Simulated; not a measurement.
Starting geometry of a relaxation of a model of amorphous Si32O70 on silicon (001), as a relaxation without the moments of this run left it. It is a model cell: composition and starting density were chosen by hand.

```xyz
174
Lattice="11.6036 0.0000 0.0000 0.0000 11.6036 0.0000 0.0000 0.0000 22.8151" Properties=species:S:1:pos:R:3 pbc="T T T"
Si     2.2008     2.3263    22.7526
Si     1.5189     6.2224     0.0975
Si     1.9698    10.0394     0.2931
Si     6.3679     1.9411     0.5804
Si     5.9593     5.3726     0.0519
Si     6.0099    10.0835    22.7438
Si     9.4017     1.7311     0.0091
Si    10.6918     6.2617     0.1745
Si     9.1575     9.8995     0.3709
Si     2.0524     0.4414     1.4968
Si     2.0068     4.2032     1.3681
Si     2.0793     8.0197     1.5209
Si     5.8992     0.0097     1.6953
Si     6.1043     3.8755     1.8069
Si     5.7251     7.4575     1.3053
Si     9.6620     0.1390     1.6893
Si     9.9888     4.3698     1.4968
Si     9.8348     7.9831     1.5107
Si     0.0993     0.2886     2.8679
Si     0.2043     4.1736     2.9497
Si     0.1379     8.0782     2.8834
Si     3.9176     0.1237     2.9009
Si     3.9677     3.9420     2.8326
Si     3.9574     7.7313     2.8606
Si     7.7827     0.0726     3.0878
Si     8.0685     4.0432     2.9908
Si     7.7627     7.7808     2.6841
Si     0.0374     2.1593     4.2693
Si     0.0920     6.1344     4.2578
Si     0.1398     9.9348     4.2495
Si     3.9611     2.0282     4.2715
Si     3.9176     5.8492     4.2146
Si     3.9187     9.7412     4.1612
Si     7.8422     2.0614     4.3458
Si     7.8559     6.0019     4.2218
Si     7.7800     9.6564     4.2540
Si     1.9904     1.9475     5.5648
Si     2.0204     5.9428     5.5777
Si     2.0541     9.7479     5.6108
Si     5.8923     2.1042     5.7005
Si     5.8834     6.0130     5.4936
Si     5.7811     9.7977     5.5702
Si     9.7316     2.0014     5.7044
Si     9.7426     5.9945     5.6248
Si     9.7823     9.7472     5.5383
Si     1.9034     0.0404     7.0179
Si     1.9054     3.9258     6.7752
Si     2.2154     7.8188     6.9634
Si     5.8414     0.0707     7.0358
Si     5.8836     4.1709     6.8782
Si     5.8877     7.8782     6.9368
Si     9.6813    11.5869     6.9901
Si     9.6580     4.0078     6.9295
Si     9.7900     7.9005     7.0032
Si    11.5245    11.5649     8.4650
Si     0.0126     3.8634     8.1623
Si     0.2251     7.7957     8.1572
Si     3.8542    11.4385     8.3500
Si     3.8652     4.0375     8.0403
Si     4.3563     7.5491     8.8268
Si     7.7774    10.9383     8.2329
Si     7.7613     4.2819     8.2960
Si     7.7984     8.4784     8.2237
Si     7.5025     0.1323    10.4370
Si     0.4203     5.8147     9.3430
Si     0.4400     9.5522     9.6684
Si     3.2815     1.5669     9.7984
Si     3.4833     5.4946     9.7996
Si     3.6171     9.5946     9.7420
Si     7.3498     3.1446    10.3052
Si     7.6906     5.4513    10.5387
Si     6.5294     7.4668    10.0388
Si     8.1902     9.1341    16.8768
Si    10.9301     2.8347    12.7425
Si     7.5725     3.1628    18.2984
Si     5.2216     9.0792    12.2538
Si     4.2485     3.1186    21.6041
Si     2.1477    10.9275    16.8616
Si    11.1220     7.6741    16.9026
Si    10.7513     8.7667    12.5403
Si     4.8829     5.4168    16.1706
Si    10.5809     6.8658    20.6863
Si     3.7982     7.8121    14.5585
Si     3.9548     1.8383    18.9737
Si     7.7472     5.5432    20.2760
Si     0.0751     2.0228     9.6535
Si     5.9337     9.8705    15.0349
Si     5.4271     2.7466    14.6491
Si     4.7220     0.8946    16.0872
Si     3.3345     8.8318    19.1405
Si     8.8808     0.6445    17.2185
Si     8.7411    10.8592    12.1914
Si    11.1568     9.8736    21.1193
Si     8.3238     1.5572    14.2053
Si     3.9760    10.6220    20.5987
Si     0.7782     8.7886    15.1058
Si    10.2922     5.8326    11.9864
Si     2.6070     4.4180    18.2542
Si     4.5155     3.2370    11.7498
Si     0.1254     1.5523    17.7629
Si     0.5180     4.5646    17.1348
Si    11.5194     1.1849    20.6967
Si     6.0961     7.3001    18.2660
Si     1.8809     6.5700    20.3713
O      4.6395     7.9728    18.5998
O      8.3490     0.0549    13.5571
O      0.1122     9.3583    13.7038
O      8.4590    10.6788    17.3671
O      1.7048     1.9500     9.8266
O      7.3454     9.1888    15.4726
O      0.5377     9.6011    22.3915
O     10.8636     5.8659    10.4802
O      0.1366    11.1841    20.3166
O      9.2236     9.3736    12.6870
O      5.9685     6.3377    16.9514
O      7.2854     5.4855    21.8542
O      4.6836     4.6821    21.9955
O      4.1211     2.5952     8.8297
O      5.4998    10.5931    21.2462
O     10.5034     0.6342    17.2820
O      6.8713     2.2829    14.0344
O      2.0185     9.6147    10.1431
O     10.7744     4.5049    12.7668
O      0.0346     3.0234    16.9281
O      5.2295     1.9813    22.2240
O      0.2917     6.1691    19.9304
O     11.5666     2.0269    19.3053
O      5.9470     2.8796    11.0864
O      7.9757     4.0164    19.6948
O      6.4375     8.3098    11.4823
O      2.2051     8.0222    14.7816
O      2.6696     5.2840    19.6309
O     10.9252     8.4629    20.3300
O      8.2939     1.6351    18.4062
O      4.6263     2.9347    19.9883
O      8.5126     1.3477    15.8027
O      1.1060    10.2160    15.8629
O      4.6702     8.8953    15.4467
O      3.6353     1.9160    11.3656
O      9.1562     6.3671    20.0447
O      4.3646     9.9473    11.1841
O      3.7197     4.9403    17.2178
O      6.5620     6.3630    19.5121
O      1.8891     5.7784    10.1140
O      8.1451     1.7164    10.4624
O      1.0613     1.8297    21.6480
O      3.6460     0.4628    19.8214
O      4.0270     4.7125    11.1811
O      4.1638     6.2879    15.0045
O      2.9771    10.4448    21.8711
O      3.3013     0.0823    15.9703
O      9.4586     2.4243    13.4499
O      5.8767    10.0428    13.4060
O      5.8407    11.3233    15.7855
O      9.5386     8.2339    16.6399
O      4.2217     8.0015    12.9910
O      2.7077     9.7725    17.9017
O      4.5228     3.2495    13.3801
O      4.8487     1.4367    17.6621
O     11.2204     9.2447    11.0609
O      8.6820     5.9839    11.7571
O      1.4230     0.5896    17.6074
O      9.7000    10.2577    21.6782
O      7.8028     1.9426    22.5763
O      2.6810     2.7869    18.4438
O     10.7721     7.1616    12.7920
O      5.2483     8.6567     0.2280
O     11.2751     5.8380    16.6765
O     10.9566     2.3299    11.1146
O      7.5814     9.6706    22.7786
O     10.1343     3.1303     0.4154
O     10.0627     1.3619    21.3754
O      7.2250     8.4429    18.0079
O      5.5994     4.0917    15.5767
```

All values below come from PBE, scalar-relativistic without spin-orbit coupling (plane waves to 420 eV, PAW). Sampling: the zone centre alone; Fermi-Dirac width 0.01 eV; collinear spin, started from moments on atoms (at the end a net moment of 0.0 μB, with unpaired spins of both signs, a broken-symmetry state; no other order was tried). One k-point is coarse where levels lie close to the Fermi energy, as here: forces can move by some tenths of an eV/Å on a denser mesh. The cell may change along c alone.

Neighbours within Si-Si 2.60 Å, Si-O 1.94 Å, O-O 1.58 Å count as bonded. Two cations that share two anions don't count as bonded, nor two that share one unless they lie closer than Si-Si 2.38 Å.

What does the relaxation do?

The energy falls by 1 meV/atom in 12 steps, and the largest force component goes from 1.08 to 0.027 eV/Å. The run converged. The volume changes by +0.0 %, to 3072.2 Å³ (the energy change holds a step of up to some meV/atom where a fresh plane-wave basis is taken at the new cell). Stress components of up to 1.6 GPa stay. Mean coordination at one set of cut-offs (Si counts both Si and O neighbours; crystal and film together): Si 3.90 to 3.90, O 2.00 to 2.00.

Which 6 atoms move most, and how (Å, apart from the cell's own change and a common shift)?


```tsv
atom	dx	dy	dz
Si74	-0.07	0.02	-0.07
Si60	0.07	-0.01	0.05
O161	0.02	-0.06	0.04
O130	0.04	0.03	0.04
O123	0.06	-0.01	-0.01
Si72	0.03	0.02	0.04
```
